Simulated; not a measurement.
Consider a 24-atom cell of (Hf,Ta)O(O,N) started in the baddeleyite structure, site fractions Hf 0.250, Ta 0.750, O 0.250, N 0.750, short-range order -0.14 among the nearest mixed sites of the first mixed sublattice (0 is random, a negative value favours unlike neighbours), space group P1 at the end. Its start:

```yaml
crystal:
  lattice:
    - [4.18480, -0.00488, 5.19496]
    - [-5.05629, 5.10559, -0.00767]
    - [-5.06111, -5.11036, 0.00583]
  atoms:
    - { symbol: Hf, position: [0.70499, 0.94431, 0.48337] }
    - { symbol: Ta, position: [0.71641, 0.43502, 0.99033] }
    - { symbol: Ta, position: [0.29556, 0.56044, 0.01726] }
    - { symbol: Ta, position: [0.27907, 0.05208, 0.51846] }
    - { symbol: Ta, position: [0.78765, 0.01726, 0.06168] }
    - { symbol: Ta, position: [0.78738, 0.52251, 0.55004] }
    - { symbol: Ta, position: [0.21191, 0.47813, 0.43464] }
    - { symbol: Hf, position: [0.20830, 0.98770, 0.94187] }
    - { symbol: N, position: [0.98903, 0.14840, 0.39127] }
    - { symbol: O, position: [0.95706, 0.62318, 0.87776] }
    - { symbol: N, position: [0.02894, 0.37722, 0.10730] }
    - { symbol: N, position: [0.02232, 0.85490, 0.59994] }
    - { symbol: N, position: [0.51514, 0.58919, 0.36521] }
    - { symbol: N, position: [0.53470, 0.11951, 0.86487] }
    - { symbol: N, position: [0.47304, 0.87807, 0.12608] }
    - { symbol: O, position: [0.47850, 0.39781, 0.64661] }
    - { symbol: O, position: [0.33379, 0.80224, 0.47060] }
    - { symbol: O, position: [0.36046, 0.31619, 0.98039] }
    - { symbol: O, position: [0.66414, 0.69323, 0.02658] }
    - { symbol: O, position: [0.65078, 0.20607, 0.52686] }
    - { symbol: O, position: [0.15739, 0.52792, 0.69795] }
    - { symbol: O, position: [0.15508, 0.02178, 0.20269] }
    - { symbol: O, position: [0.84544, 0.97707, 0.81256] }
    - { symbol: O, position: [0.84294, 0.46975, 0.30565] }
```

Computed with r2SCAN (plane waves to 500 eV, PAW). Scalar-relativistic, without spin–orbit coupling; the runs are not spin-polarised. Its k-point mesh 4×4×4, Fermi–Dirac width 0.01 eV.

Task: Predict the alloy's volume, bond lengths and gap.

Result: volume per atom: 10.91 Å³
O–Ta bonds (within 1.22 times the sum of covalent radii): 2.088 Å on average, from 1.982 to 2.236 (25)
N–Ta bonds (within 1.22 times the sum of covalent radii): 2.089 Å on average, from 1.975 to 2.245 (17)
Hf–N bonds (within 1.22 times the sum of covalent radii): 2.197 Å on average, from 2.139 to 2.232 (7)
Hf–O bonds (within 1.22 times the sum of covalent radii): 2.144 Å on average, from 2.061 to 2.264 (7)
r2SCAN gap over the mesh and listed points off it: 2.54 eV
